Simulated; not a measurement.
A computed series for RbLiZnS2: alloy series

Base system: RbLiZnS2 (space group I-4m2, No. 119; a cell from a computed database, its experimental status unchecked).

```xyz
5
Lattice="-1.9742 1.9742 6.7111 1.9742 -1.9742 6.7111 1.9742 1.9742 -6.7111" Properties=species:S:1:pos:R:3 pbc="T T T"
Rb     0.0000     0.0000     0.0000
Li     1.9742     0.0000     3.3556
Zn     0.0000     1.9742     3.3556
S      0.0000     0.0000     8.7385
S      0.0000     0.0000     4.6838
```

The other end (x = 1) is RbLiGeS$_{2}$ (space group I-4m2, No. 119; a hypothetical phase, not in the database extracts checked): 24.31 Å³/atom, gap zero; this end may not be an ambient phase.

Ge replaces a fraction x of Zn; each row is one arrangement (x, atoms in the cell, starting space group), with cell and atoms relaxed. Each cell kept its starting space group, so distortions that would lower the symmetry, and could open a gap, are left out.

Level of theory: PBEsol, spin-orbit coupling left out.

Notes on the quantities. mixing energy: to 0.01 eV only: unlike meshes or grids; against an end that may be hypothetical.

```
change                        mixing energy  band gap  shortest interatomic distance
----------------------------  -------------  --------  -----------------------------
base                                      –   2.54 eV                        2.379 Å
x(Ge) = 0.5, 10 atoms, P-4m2  +0.03 eV/atom      zero                        2.409 Å
x(Ge) = 0.5, 10 atoms, C222   +0.01 eV/atom   0.40 eV                        2.356 Å
x(Ge) = 0.5, 10 atoms, Cm      0.00 eV/atom   0.93 eV                        2.286 Å
```

These are small ordered cells, not random alloys; other orderings at the same x differ. Whether these cells are dynamically stable was not tested. All final runs are without spin polarisation. RbLiGeS2 and the Cm cell changed shape markedly on relaxing and may have left the parent's structure type. Gaps under 0.05 eV, about the width of the smearing, are given as zero. A zero or small gap of Rb2Li2ZnGeS4 can be the functional's error rather than a property of the material.
